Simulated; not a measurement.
A bare Li wire along [111], 7 atoms a period, relaxed period 3.014 Å, atoms relaxed at zero strain, then kept at the same fractional positions, so the wire's width stays fixed under strain (the forces left on the atoms are below 0.01 eV/Å).

```json
[
 {"strain": "-0.015", "energy (meV a period)": "+4.0", "axial force (nN)": "-0.29"},
 {"strain": "+0.015", "energy (meV a period)": "+3.4", "axial force (nN)": "+0.24"}
]
```

All values below come from PBE (plane waves to 420 eV, PAW). Mesh 1×1×22. No spin polarisation. Isolated but for its images some 11 Å away. An idealised model, cut from the bulk lattice. Symmetry and one short period hold its shape; lower forms weren't sought. Buckling under compression is shut out by symmetry and the short period. Energies are free energies at a Fermi–Dirac width of 0.05 eV, from the unstrained cell.

Largest distance between nuclei across the axis 5.4 Å.

Work out the axial stiffness dF/dε in two ways, and what it means for a modulus.

From the forces: (+0.24 − (-0.29))/0.030 = 17.7 nN. From the energies: (E₊ + E₋)/(ε² c) = 0.0074 eV/(0.015² × 3.014 Å) = 10.91 eV/Å = 17.5 nN. The two agree to within 2 %. A modulus needs an area, which is a convention at this size: a disc as wide as the nuclei (5.4 Å) gives 77 GPa, one 2.5 Å wider 36 GPa.
